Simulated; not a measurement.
**The (100) surface of Ti3AlC in its 1x1 cell (cut with top plane Al + Ti, bottom plane C + 2 Ti), outermost plane spacing 2.09 Å in the ideal cut**

Computed with PBE (plane waves to 420 eV, PAW).

Set-up: 15 atoms, C3Al3Ti9, 10.4 Å thick at the start (thin: gaps and levels are the slab's own); mesh 9x9x1; 0.1 eV smearing; dipole correction on; all atoms relaxed; held to the start's symmetry, so lower structures may exist; no spin, no spin-orbit, no U.

| Quantity | Result |
|---|---|
| surface energy (mean of two unlike faces) | 1.94 J/m^2 |
| surface energy before relaxation (mean of two unlike faces) | 2.09 J/m² |
| work function of the top face | 3.67 eV |
| energy released by relaxation | 0.33 eV |
| cost | about 4 core-minutes (a rough figure) |
